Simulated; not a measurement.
```
CELL_PARAMETERS angstrom
     27.50000     0.00000     0.00000
      0.00000    27.50000     0.00000
      0.00000     0.00000     4.04000
ATOMIC_POSITIONS crystal
  Ge 0.76933 0.54050 0.50000
  Ge 0.78464 0.58778 0.00000
  Ge 0.72509 0.65335 0.00000
  Ge 0.71837 0.70259 0.50000
  Ge 0.63626 0.73582 0.50000
  Ge 0.60884 0.77728 0.00000
  Ge 0.52045 0.77159 0.00000
  Ge 0.47776 0.79704 0.50000
  Ge 0.40058 0.75357 0.50000
  Ge 0.35108 0.75797 0.00000
  Ge 0.30041 0.68532 0.00000
  Ge 0.25390 0.66781 0.50000
  Ge 0.23977 0.58037 0.50000
  Ge 0.20546 0.54441 0.00000
  Ge 0.23067 0.45950 0.00000
  Ge 0.21536 0.41222 0.50000
  Ge 0.27491 0.34665 0.50000
  Ge 0.28163 0.29741 0.00000
  Ge 0.36374 0.26418 0.00000
  Ge 0.39116 0.22272 0.50000
  Ge 0.47955 0.22841 0.50000
  Ge 0.52224 0.20296 0.00000
  Ge 0.59942 0.24643 0.00000
  Ge 0.64892 0.24203 0.50000
  Ge 0.69959 0.31468 0.50000
  Ge 0.74610 0.33219 0.00000
  Ge 0.76023 0.41963 0.00000
  Ge 0.79454 0.45559 0.50000
```

Levels: PBE (plane waves to 420 eV, PAW); PBE with spin-orbit coupling; r2SCAN (plane waves to 500 eV, PAW). Unmarked values and the geometry are of the first. Mesh 1×1×18. No spin polarisation. One-dimensional cell, images about 11 Å apart. A model structure. Only distortions within the start's symmetry and period were free. Values not marked SOC lack spin–orbit coupling. Buckling under compression is shut out by symmetry and the short period.

Q: Say what this body is, and give its properties.

A: (7,7) germanium nanotube. A hypothetical model, rolled from the flat sheet.
| Property | Result |
|---|---|
| mean diameter | 15.68 Å |
| radii of the innermost and outermost atoms | 7.49 and 8.19 Å |
| energy over the flat sheet | +10 meV/atom |
| PBE gap | 0.33 eV, direct at k = 0.323 × 2π/c |
| electron mass along the axis (PBE) | 0.12 mₑ |
| hole mass along the axis (PBE) | 0.11 mₑ |
| valence and conduction edges under the vacuum level (PBE) | 4.63 and 4.30 eV |
| PBE+SOC gap at this geometry | 0.33 eV |
| r2SCAN gap at this geometry | 0.37 eV |
| axial stiffness dF/dε | 209 nN |
